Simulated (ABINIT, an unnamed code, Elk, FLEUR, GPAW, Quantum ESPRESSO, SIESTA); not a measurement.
**CsCl (Pm-3m, 2 atoms in the cell) computed with different codes at matched settings**

Self-consistent single point.

```
CELL_PARAMETERS angstrom
      4.11594     0.00000     0.00000
      0.00000     4.11594     0.00000
      0.00000     0.00000     4.11594
ATOMIC_POSITIONS crystal
  Cs 0.00000 0.00000 0.00000
  Cl 0.50000 0.50000 0.50000
```

Shared settings, as the unnamed code writes them: kpoints.mp_grid.grid = 5 5 5; scf.occupations.method = fermi_dirac; scf.occupations.width = 0.01 eV. Potentials and cutoffs stand in the table.

| code | model | pressure (GPa) | gap on the mesh (eV) | cutoff |
|---|---|---|---|---|
| ABINIT | PBE, PAW (JTH v2.0 PBE PAW) | 1.05 | 5.283 | 52 Ry |
| GPAW | PBE, GPAW PAW datasets PBE (gpaw-data 1.0.1) | 1.10 | 5.294 | 550 eV |
| FLEUR | PBE, all-electron FLAPW (FLEUR), scalar-relativistic valence | – | 5.403 | Kmax 3.8 1/bohr |
| unnamed code | PBE, default PAW files | 1.10 | 5.296 | 420 eV |
| SIESTA | GGA PBE, numerical atomic orbitals DZP, PseudoDojo PBE standard norm-conserving potentials (rewritten from UPF to PSML) | 1.15 | 4.954 | grid 400 Ry |
| Elk | PBE, all-electron FP-LAPW, Elk's shipped species files, APW+lo basis with extra local orbitals | – | 5.271 | rgkmax 7.5 |
| Quantum ESPRESSO | PBE, PseudoDojo standard norm-conserving (PBE) pseudopotentials | 1.07 | 5.295 | 60 Ry |

A dash marks a value that a program does not give, or that is left out as unsure.

Gaps are read on the mesh.

The spread over the programs that give each value: pressure within 0.10 GPa; gap on the mesh within 0.449 eV.

SIESTA uses small atom-centred bases, whose incompleteness enters pressures, forces and empty levels differently from a plane-wave cutoff. FLEUR and Elk treat all electrons, but the usual bases taken here (sphere radii, linearisation, local orbitals, empty states) were not tested for convergence, so the values are no reference for the others. The unnamed code's pressure is given at a fixed set of plane waves, as the other plane-wave codes print theirs. In the gap, SIESTA (by 0.341) lies more than 0.12 eV from the median of the plane-wave programs.

On the base mesh (4 4 4) the same programs gave: the unnamed code pressure 1.11 GPa, gap on the mesh 5.296 eV; Quantum ESPRESSO pressure 1.07 GPa, gap on the mesh 5.294 eV; ABINIT pressure 1.06 GPa, gap on the mesh 5.282 eV; GPAW pressure 1.10 GPa, gap on the mesh 5.294 eV; Elk gap on the mesh 5.271 eV; FLEUR gap on the mesh 5.403 eV; SIESTA pressure 1.36 GPa, gap on the mesh 4.931 eV. SIESTA's pressure moves between the two meshes by more than the whole spread in the table, while the plane-wave programs hardly move. Its shift is therefore no measure of how CsCl converges with k-points, and its close agreement in pressure on the 5 5 5 mesh may be chance.

The starting cell comes from a database of computed structures (which also holds hypothetical and non-ambient phases and stackings), without a prior relaxation at this level. Its lattice was rescaled by a random factor within 2.5 % of one.

Left out of this page: CP2K (on another mesh).

Keys are those of the unnamed code.
